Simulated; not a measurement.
Worked example: self-consistent single point of MgRhF6 (R3, 8 atoms in the cell) in the unnamed code.

Method of the run: PBEsol, default PAW files made with PBE (plane waves; the unnamed code).

```yaml
crystal:
  lattice:
    - [2.47697, 1.43008, 4.49782]
    - [-2.47697, 1.43008, 4.49782]
    - [0.00000, -2.86016, 4.49782]
  atoms:
    - { symbol: Mg, position: [0.50370, 0.50370, 0.50370] }
    - { symbol: Rh, position: [0.00000, 0.00000, 0.00000], spin: 1.0 }
    - { symbol: F, position: [0.24214, 0.89135, 0.61867] }
    - { symbol: F, position: [0.75786, 0.10865, 0.38133] }
    - { symbol: F, position: [0.61867, 0.24214, 0.89135] }
    - { symbol: F, position: [0.38133, 0.75786, 0.10865] }
    - { symbol: F, position: [0.89135, 0.61867, 0.24214] }
    - { symbol: F, position: [0.10865, 0.38133, 0.75786] }
```
(The spins are starting values, not results.)

Reference input (self-consistent single point, DFT, PBEsol, plane waves, default PAW files made with PBE): basis.ecutwfc = 420 eV; kpoints.mp_grid.grid = 5 5 5; hamiltonian.xc = pbesol; hamiltonian.pseudopotentials = {kind: paw} (the program's default PAW files); magnetization.spin_polarized = true; scf.occupations.method = fermi_dirac; scf.occupations.width = 0.1 eV. This run's input differs from it in these lines:

Unnamed-code input:
```diff
@@ -17,3 +17,3 @@
 kpoints:
-  mp_grid: { grid: [5, 5, 5] }
+  mp_grid: { grid: [8, 8, 8] }
 hamiltonian:
@@ -24,3 +24,3 @@
 scf:
-  occupations: { method: fermi_dirac, width: 0.1 }
+  occupations: { method: methfessel_paxton, width: 0.01 }
 output:
```

Output (repeated stretches shortened):

```
SCF iter   1: F=—  HF=-13056.887419 eV  |F-HF|=—  |Δ(HF+E_count)|=         —  Δρ=7.08e-2 (↑6.23e-2 ↓7.08e-2)  dr2=9.46e0  dr2_m=1.66e-1  M=0.730 μB ∫|m|=0.740 μB  β_m=0.30  ethr=3.10e-3  ⟨swp⟩=6.3  Hψ=30628  notcnv=0
Mixer restart at iter 1: flushing history
all-band conjugate gradients solve this SCF's bands
preconditioner: auto → Kerker (q_TF=auto, 2.584 Å⁻¹)
spin=Collinear: Kerker preconditioning applied to the charge; magnetization (m = ρ↑ − ρ↓) channel mixes plain (no charge-response kernel on spin).
   [... lines left out ...]
SCF iter  13: F=—  HF=-13054.681057 eV  |F-HF|=—  |Δ(HF+E_count)|=   2.79e-7  S|Δr|=    0.00e0  Δρ=7.39e-6 (↑5.16e-6 ↓7.39e-6)  dr2=1.55e-7  dr2_m=5.35e-9  M=1.000 μB ∫|m|=1.026 μB  β_m=0.93  ethr=2.19e-9  ⟨swp⟩=2.0  Hψ=10509  notcnv=0  defer=564
SCF iter  14: F=-13054.681057 eV  HF=-13054.681057 eV  |F-HF|=5.89e-10  |Δ(HF+E_count)|=   1.56e-7  S|Δr|=    0.00e0  Δρ=3.26e-6 (↑2.93e-6 ↓3.26e-6)  dr2=3.03e-8  dr2_m=2.94e-10  M=1.000 μB ∫|m|=1.026 μB  ethr=1.45e-10  ⟨swp⟩=11.5  Hψ=33314  notcnv=0
SCF 1 converged in 14 iterations: F = -13054.681057 eV  dr2 = 3.03e-8
Stability not checked (fill_not_monotonic)
Magnetization: 1.0000 μB (35.0000 up, 34.0000 down)
Absolute magnetization: 1.0266 μB (∫|ρ↑−ρ↓|, with the PAW one-centre terms)
Spin contamination: 0.0008 ħ² per cell (⟨S²⟩ above its minimum at these occupations)
Per-site moments (μB) at R_I (Å): [(-1.1765614247591767e-5, 0.8023471804226731), (0.5143781925420076, 0.787007841980931), (0.051183939498330874, 0.787007841980931), (0.05471777919810606, 0.787007841980931), (0.051183939498331096, 0.787007841980931), [...]
Free energy (F): -13054.681057 eV
Internal energy: -13054.680979 eV  (E = F + TS)
   [... lines left out ...]
Fermi energy:    4.397492 eV
   [... lines left out ...]
  atom   8  F      0.00303183     0.01219909    -0.02288732
--- Stress (GPa, compression-positive) ---
        2.071812       0.000000      -0.000000
       -0.000000       2.071812      -0.000000
       -0.000000      -0.000000       1.701895
  P = ⅓ Tr σ = 1.9485 GPa (19.485 kbar)
  The stress holds the Pulay correction. Without it, at fixed plane waves, as pw.x and ABINIT print it: P = 1.1104 GPa
```

The run converged in 14 iterations. Against the reference run the free energy rises by 13.4 meV/atom (the narrower smearing all but removes the −TS term, which was −0.18 eV per cell), the pressure goes from 2.09 to 1.95 GPa, the largest force hardly changes (0.493 to 0.495 eV/Å) and the net moment rises from 0.94 to 1.00 μB per cell.

The starting cell comes from a database of computed structures (which also holds hypothetical and non-ambient phases and stackings), without a prior relaxation at this level. Its lattice was rescaled by up to half a per cent. One atom was moved a little off its site on purpose. With one magnetic atom in the cell only a parallel order is possible. The unnamed code's pressure includes its estimate of the finite-basis (Pulay) stress. Without the estimate this run gives 1.11 GPa.

Cost on one core of a shared machine: roughly 2 min.
